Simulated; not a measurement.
Start of a relaxation of zinc blende InP, (110) cell, strained to ZnTe (held in plane at the lattice of ZnTe):

```yaml
crystal:
  lattice:
    - [4.36992, 0.00000, 0.00000]
    - [0.00000, 6.18000, 0.00000]
    - [0.00000, 0.00000, 4.10546]
  atoms:
    - { symbol: In, position: [0.00000, 0.00000, 0.00000] }
    - { symbol: P, position: [0.50000, 0.25000, 0.00000] }
    - { symbol: In, position: [0.50000, 0.50000, 0.50000] }
    - { symbol: P, position: [0.00000, 0.75000, 0.50000] }
```

Calculation: PBE (plane waves to 420 eV, PAW). No spin–orbit coupling. Its k-point mesh 7×5×8, Fermi–Dirac width 0.01 eV.

Held fixed: cell quantities a, b, angles; free forces relaxed under 0.01 eV/Å.

Task: What does it relax into, and how much energy is released?

Result: The energy falls by 0.018 eV, and the end has space group Imm2, which the start had and the run cannot lower.

```yaml
crystal:
  lattice:
    - [4.36992, 0.00000, 0.00000]
    - [0.00000, 6.18000, 0.00000]
    - [0.00000, 0.00000, 4.12685]
  atoms:
    - { symbol: In, position: [0.00000, 0.00378, 0.00000] }
    - { symbol: P, position: [0.50000, 0.24622, 0.00000] }
    - { symbol: In, position: [0.50000, 0.50378, 0.50000] }
    - { symbol: P, position: [0.00000, 0.74622, 0.50000] }
```
